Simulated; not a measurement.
**A computed series for TiB2: response to strain**

Consider TiB₂ (space group P6/mmm, No. 191; a = 3.032 Å, c = 3.224 Å; relaxed with 0.1 eV smearing). Axes: x lies along a and z along c of the hexagonal cell.

Strains are applied to the cell and any free atomic positions relax.

Computed with PBE (PAW; 420 eV plane waves; scalar-relativistic without spin-orbit coupling).

Notes on the quantities. pressure: mean of the normal stresses, compression positive; energy relative to the base: free energy F.

```json
[
 {"change": "base", "pressure": "0.0 GPa", "volume per atom": "8.56 Å³", "energy relative to the base": "0 meV/atom"},
 {"change": "tensor shear ε_xz = +0.29 %", "pressure": "0.0 GPa", "volume per atom": "8.56 Å³", "energy relative to the base": "+0.2 meV/atom"},
 {"change": "tensor shear ε_xz = +1.71 %", "pressure": "0.4 GPa", "volume per atom": "8.56 Å³", "energy relative to the base": "+8.1 meV/atom"},
 {"change": "tensor shear ε_xz = +1.43 %", "pressure": "0.3 GPa", "volume per atom": "8.56 Å³", "energy relative to the base": "+5.6 meV/atom"},
 {"change": "tensor shear ε_xz = +0.57 %", "pressure": "0.0 GPa", "volume per atom": "8.56 Å³", "energy relative to the base": "+0.9 meV/atom"},
 {"change": "tensor shear ε_xz = +2.00 %", "pressure": "0.5 GPa", "volume per atom": "8.55 Å³", "energy relative to the base": "+11 meV/atom"},
 {"change": "tensor shear ε_xz = +1.14 %", "pressure": "0.2 GPa", "volume per atom": "8.56 Å³", "energy relative to the base": "+3.6 meV/atom"},
 {"change": "tensor shear ε_xz = +0.86 %", "pressure": "0.1 GPa", "volume per atom": "8.56 Å³", "energy relative to the base": "+2.0 meV/atom"}
]
```

Whether these cells are dynamically stable was not tested. All final runs are without spin polarisation.
